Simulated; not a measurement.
Starting geometry of a relaxation of a model of amorphous Ti$_{20}$O$_{38}$, as a machine-learned potential (CHGNet) and a short ab initio anneal left it, thermal displacements included (the thermostat lags, so the frame can be far hotter than the set 300 K). It is a model cell: composition and starting density were chosen by hand, and all elements were melted together. Formal charges leave 4 electrons over.

```yaml
crystal:
  lattice:
    - [8.93572, 0.00000, 0.00000]
    - [0.00000, 8.93572, 0.00000]
    - [0.00000, 0.00000, 8.93572]
  atoms:
    - { symbol: Ti, position: [0.36290, 0.80982, 0.19054] }
    - { symbol: Ti, position: [0.26349, 0.21824, 0.62876] }
    - { symbol: Ti, position: [0.65093, 0.43802, 0.93789] }
    - { symbol: Ti, position: [0.34443, 0.90013, 0.78054] }
    - { symbol: Ti, position: [0.12056, 0.15840, 0.24544] }
    - { symbol: Ti, position: [0.95314, 0.47816, 0.15901] }
    - { symbol: Ti, position: [0.00169, 0.89877, 0.04686] }
    - { symbol: Ti, position: [0.45845, 0.10006, 0.01499] }
    - { symbol: Ti, position: [0.05527, 0.76102, 0.35710] }
    - { symbol: Ti, position: [0.59162, 0.24180, 0.40681] }
    - { symbol: Ti, position: [0.00353, 0.89148, 0.67017] }
    - { symbol: Ti, position: [0.34716, 0.42835, 0.12034] }
    - { symbol: Ti, position: [0.80572, 0.14956, 0.09137] }
    - { symbol: Ti, position: [0.93011, 0.25437, 0.75908] }
    - { symbol: Ti, position: [0.73712, 0.88774, 0.35417] }
    - { symbol: Ti, position: [0.62449, 0.09645, 0.70767] }
    - { symbol: Ti, position: [0.88474, 0.54229, 0.52401] }
    - { symbol: Ti, position: [0.60871, 0.54181, 0.31304] }
    - { symbol: Ti, position: [0.29858, 0.61145, 0.56780] }
    - { symbol: Ti, position: [0.59204, 0.69876, 0.68993] }
    - { symbol: O, position: [0.00927, 0.10424, 0.01817] }
    - { symbol: O, position: [0.71679, 0.40844, 0.45549] }
    - { symbol: O, position: [0.66167, 0.08980, 0.92786] }
    - { symbol: O, position: [0.65211, 0.62601, 0.88595] }
    - { symbol: O, position: [0.84950, 0.32398, 0.93466] }
    - { symbol: O, position: [0.41081, 0.12771, 0.80997] }
    - { symbol: O, position: [0.95787, 0.42575, 0.65233] }
    - { symbol: O, position: [0.99931, 0.68560, 0.14958] }
    - { symbol: O, position: [0.54273, 0.83999, 0.27115] }
    - { symbol: O, position: [0.18664, 0.97828, 0.63493] }
    - { symbol: O, position: [0.32205, 0.42027, 0.61037] }
    - { symbol: O, position: [0.76641, 0.68106, 0.36613] }
    - { symbol: O, position: [0.20136, 0.20055, 0.42374] }
    - { symbol: O, position: [0.15451, 0.93194, 0.22094] }
    - { symbol: O, position: [0.81685, 0.94326, 0.14389] }
    - { symbol: O, position: [0.79714, 0.70289, 0.64037] }
    - { symbol: O, position: [0.63458, 0.16385, 0.20765] }
    - { symbol: O, position: [0.93585, 0.25164, 0.24500] }
    - { symbol: O, position: [0.55504, 0.89664, 0.74176] }
    - { symbol: O, position: [0.34469, 0.89218, 0.98673] }
    - { symbol: O, position: [0.46555, 0.16534, 0.55999] }
    - { symbol: O, position: [0.48550, 0.32522, 0.99376] }
    - { symbol: O, position: [0.49348, 0.63942, 0.49929] }
    - { symbol: O, position: [0.14417, 0.43840, 0.09090] }
    - { symbol: O, position: [0.73528, 0.47580, 0.14625] }
    - { symbol: O, position: [0.26978, 0.70183, 0.36844] }
    - { symbol: O, position: [0.47333, 0.38999, 0.31828] }
    - { symbol: O, position: [0.13530, 0.24487, 0.77873] }
    - { symbol: O, position: [0.86020, 0.05680, 0.71328] }
    - { symbol: O, position: [0.00786, 0.49606, 0.36280] }
    - { symbol: O, position: [0.08645, 0.69892, 0.56488] }
    - { symbol: O, position: [0.31556, 0.19353, 0.16204] }
    - { symbol: O, position: [0.67872, 0.30442, 0.75527] }
    - { symbol: O, position: [0.01291, 0.81718, 0.86733] }
    - { symbol: O, position: [0.44462, 0.62454, 0.13304] }
    - { symbol: O, position: [0.68834, 0.03608, 0.48826] }
    - { symbol: O, position: [0.36884, 0.68217, 0.75260] }
    - { symbol: O, position: [0.94750, 0.90211, 0.44131] }
```

These are PBE, scalar-relativistic without spin-orbit coupling (plane waves to 420 eV, PAW) values and carry that method's errors. Sampling: the zone centre alone; Fermi-Dirac width 0.02 eV; no spin polarisation. One k-point is coarse where levels lie close to the Fermi energy, as here: forces can move by some tenths of an eV/Å on a denser mesh. The cell may change its shape at fixed volume.

Bonds are counted up to Ti-Ti 3.12 Å, Ti-O 2.44 Å, O-O 1.58 Å. Two cations that share two anions don't count as bonded, nor two that share one unless they lie closer than Ti-Ti 3.04 Å.

Question: What does the relaxation do?

Answer: The energy falls by 117 meV/atom in 17 steps, and the largest force component goes from 2.92 to 0.027 eV/Å. Self-consistency was reached. Stress components of up to 1.8 GPa stay. Mean coordination at one set of cut-offs (metal atoms count anions alone where O, N, F or Cl are present): Ti 5.40 to 5.45, O 2.84 to 2.87. A later run seeded with moments kept them and lay lower, so this end isn't the lowest state found.

Question: Which 6 atoms move most, and how (Å, apart from the cell's own change and a common shift)?

Answer: 
| atom | dx | dy | dz |
|---|---|---|---|
| O29 | -0.20 | 0.39 | 0.30 |
| O33 | -0.13 | -0.48 | 0.13 |
| O30 | -0.04 | -0.25 | 0.45 |
| O31 | -0.42 | -0.02 | -0.21 |
| O56 | 0.18 | 0.41 | -0.12 |
| O25 | 0.21 | 0.08 | 0.34 |
